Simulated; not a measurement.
Consider this model of amorphous Hf18O39La2. The frame is taken from the quench, at a set temperature of 300 K (mean kinetic temperature of the stretch 333 K), run with the CHGNet potential and a short-range wall. O atoms were pushed apart under 1.9 Å during the dynamics, to hinder bonds among them. The volume is set by the preparation, not predicted. It is a model cell: composition and starting density were chosen by hand, and all elements were melted together. The stretch lasted under a few ps.

```xyz
59
Lattice="9.2078 0.0000 0.0000 0.0000 9.2078 0.0000 0.0000 0.0000 9.2078" Properties=species:S:1:pos:R:3 pbc="T T T"
Hf     4.5758     1.7132     0.7353
Hf     3.3110     7.3060     1.5219
Hf     3.7227     8.8007     7.6860
Hf     0.1215     7.0435     4.2174
Hf     8.3203     4.3278     8.1573
Hf     8.2318     3.1914     2.1993
Hf     0.2804     0.6301     8.8335
Hf     2.2694     5.9439     6.9346
Hf     1.8211     0.8422     2.6785
Hf     0.2589     6.7798     1.0089
Hf     7.4753     7.4964     7.3292
Hf     5.4980     1.5846     3.7762
Hf     4.0045     2.6685     6.5054
Hf     2.1541     3.7971     0.6314
Hf     4.7255     7.7841     4.8260
Hf     6.5341     8.4342     1.7476
Hf     5.5954     4.8959     0.8869
Hf     6.7047     4.6064     4.6555
O      2.3285     2.5077     5.4214
O      0.6538     9.0720     4.0961
O      4.3221     3.6457     9.0932
O      4.5101     0.7886     5.3754
O      6.6498     5.7938     8.4687
O      8.5056     9.2066     6.9743
O      7.9141     8.2816     0.1911
O      1.5458     4.2173     7.9577
O      1.3758     3.0220     2.8361
O      7.5278     2.3264     4.0333
O      4.5877     1.4764     7.9540
O      5.8788     3.9193     2.7789
O      1.9647     0.6062     7.6396
O      5.5846     7.9492     6.7363
O      7.1763     3.6320     0.4772
O      3.9021     2.0719     2.7132
O      3.1125     7.6214     6.0544
O      1.4286     8.4590     1.0523
O      7.7732     3.8631     6.3481
O      6.1536     8.7748     3.7470
O      1.5631     6.4571     2.5616
O      8.3472     4.7743     3.5302
O      6.2673     1.2674     1.7503
O      5.1926     3.2517     5.0221
O      7.8326     6.8881     5.4244
O      8.2436     7.3356     2.5060
O      4.4288     8.9411     0.5217
O      2.4810     1.7839     0.7674
O      3.4070     5.1800     1.5000
O      3.3340     8.6231     3.1284
O      1.2963     5.7197     5.2265
O      9.0281     2.3849     8.2109
O      5.2901     5.9514     4.3837
O      3.0593     6.8877     8.6101
O      5.3642     6.8091     1.6108
O      0.2000     4.6453     0.9838
O      9.1703     1.4171     1.6169
O      3.7545     4.6300     6.4534
O      0.0986     6.3706     7.9986
La     3.0492     4.3664     3.8984
La     0.0953     1.8855     5.7326
```

Method: PBE, scalar-relativistic without spin-orbit coupling (plane waves to 420 eV, PAW). Sampling: the zone centre alone; Fermi-Dirac width 0.02 eV; no spin polarisation.

Question: What static pressure (without the ions' kinetic part) does the frame have on this sampling and cutoff?

Answer: 0.22 GPa

Question: Predict the force on each atom.

Answer: 
```json
[
 {"atom": "Hf1", "Fx": "-0.48", "Fy": "1.80", "Fz": "0.01"},
 {"atom": "Hf2", "Fx": "-0.99", "Fy": "-0.43", "Fz": "-0.49"},
 {"atom": "Hf3", "Fx": "-0.53", "Fy": "-0.42", "Fz": "-0.97"},
 {"atom": "Hf4", "Fx": "1.08", "Fy": "0.21", "Fz": "-1.00"},
 {"atom": "Hf5", "Fx": "1.58", "Fy": "0.94", "Fz": "0.24"},
 {"atom": "Hf6", "Fx": "0.73", "Fy": "-0.58", "Fz": "1.65"},
 {"atom": "Hf7", "Fx": "0.71", "Fy": "-0.36", "Fz": "-0.04"},
 {"atom": "Hf8", "Fx": "-0.20", "Fy": "-1.90", "Fz": "0.99"},
 {"atom": "Hf9", "Fx": "-0.88", "Fy": "1.51", "Fz": "-0.22"},
 {"atom": "Hf10", "Fx": "-1.16", "Fy": "-0.32", "Fz": "0.04"},
 {"atom": "Hf11", "Fx": "0.22", "Fy": "0.07", "Fz": "-0.26"},
 {"atom": "Hf12", "Fx": "1.82", "Fy": "0.81", "Fz": "1.32"},
 {"atom": "Hf13", "Fx": "-1.68", "Fy": "-0.16", "Fz": "-1.00"},
 {"atom": "Hf14", "Fx": "-0.76", "Fy": "-0.72", "Fz": "-0.49"},
 {"atom": "Hf15", "Fx": "0.16", "Fy": "1.63", "Fz": "0.89"},
 {"atom": "Hf16", "Fx": "1.42", "Fy": "-0.23", "Fz": "0.61"},
 {"atom": "Hf17", "Fx": "-0.57", "Fy": "-0.42", "Fz": "-0.33"},
 {"atom": "Hf18", "Fx": "1.84", "Fy": "-0.87", "Fz": "-0.15"},
 {"atom": "O19", "Fx": "0.19", "Fy": "0.30", "Fz": "-0.12"},
 {"atom": "O20", "Fx": "0.46", "Fy": "0.08", "Fz": "-0.05"},
 {"atom": "O21", "Fx": "-0.01", "Fy": "-0.37", "Fz": "0.53"},
 {"atom": "O22", "Fx": "-0.10", "Fy": "-0.16", "Fz": "0.32"},
 {"atom": "O23", "Fx": "0.65", "Fy": "-0.06", "Fz": "0.19"},
 {"atom": "O24", "Fx": "0.00", "Fy": "-0.09", "Fz": "1.04"},
 {"atom": "O25", "Fx": "0.08", "Fy": "0.23", "Fz": "-0.36"},
 {"atom": "O26", "Fx": "0.41", "Fy": "0.15", "Fz": "0.87"},
 {"atom": "O27", "Fx": "0.06", "Fy": "0.13", "Fz": "-0.29"},
 {"atom": "O28", "Fx": "-0.10", "Fy": "-0.22", "Fz": "-0.26"},
 {"atom": "O29", "Fx": "0.84", "Fy": "-1.68", "Fz": "-0.10"},
 {"atom": "O30", "Fx": "0.44", "Fy": "0.62", "Fz": "-2.10"},
 {"atom": "O31", "Fx": "0.24", "Fy": "-1.07", "Fz": "0.13"},
 {"atom": "O32", "Fx": "-0.17", "Fy": "0.20", "Fz": "0.50"},
 {"atom": "O33", "Fx": "-0.83", "Fy": "-0.71", "Fz": "0.49"},
 {"atom": "O34", "Fx": "-0.92", "Fy": "-0.03", "Fz": "0.12"},
 {"atom": "O35", "Fx": "-0.34", "Fy": "0.04", "Fz": "-0.04"},
 {"atom": "O36", "Fx": "0.62", "Fy": "0.68", "Fz": "-0.33"},
 {"atom": "O37", "Fx": "-0.51", "Fy": "0.50", "Fz": "-0.58"},
 {"atom": "O38", "Fx": "0.25", "Fy": "-0.13", "Fz": "-1.01"},
 {"atom": "O39", "Fx": "0.24", "Fy": "0.10", "Fz": "-0.05"},
 {"atom": "O40", "Fx": "0.03", "Fy": "0.79", "Fz": "-0.08"},
 {"atom": "O41", "Fx": "0.38", "Fy": "-0.59", "Fz": "-0.16"},
 {"atom": "O42", "Fx": "0.09", "Fy": "-0.72", "Fz": "0.25"},
 {"atom": "O43", "Fx": "-0.94", "Fy": "-0.82", "Fz": "1.02"},
 {"atom": "O44", "Fx": "-1.21", "Fy": "0.08", "Fz": "-0.93"},
 {"atom": "O45", "Fx": "0.14", "Fy": "-1.62", "Fz": "0.14"},
 {"atom": "O46", "Fx": "-0.35", "Fy": "0.12", "Fz": "-0.61"},
 {"atom": "O47", "Fx": "0.35", "Fy": "0.12", "Fz": "0.79"},
 {"atom": "O48", "Fx": "0.63", "Fy": "-1.16", "Fz": "-0.24"},
 {"atom": "O49", "Fx": "0.36", "Fy": "0.11", "Fz": "-0.44"},
 {"atom": "O50", "Fx": "-0.41", "Fy": "0.22", "Fz": "-0.22"},
 {"atom": "O51", "Fx": "-1.28", "Fy": "1.17", "Fz": "0.02"},
 {"atom": "O52", "Fx": "0.13", "Fy": "1.40", "Fz": "0.81"},
 {"atom": "O53", "Fx": "0.06", "Fy": "0.41", "Fz": "0.25"},
 {"atom": "O54", "Fx": "0.52", "Fy": "0.45", "Fz": "-0.33"},
 {"atom": "O55", "Fx": "-0.26", "Fy": "-0.70", "Fz": "-0.60"},
 {"atom": "O56", "Fx": "-1.21", "Fy": "2.08", "Fz": "0.10"},
 {"atom": "O57", "Fx": "-0.21", "Fy": "0.14", "Fz": "0.30"},
 {"atom": "La58", "Fx": "-0.63", "Fy": "-0.42", "Fz": "0.51"},
 {"atom": "La59", "Fx": "-0.03", "Fy": "-0.15", "Fz": "-0.26"}
]
```
(forces in eV/Å)
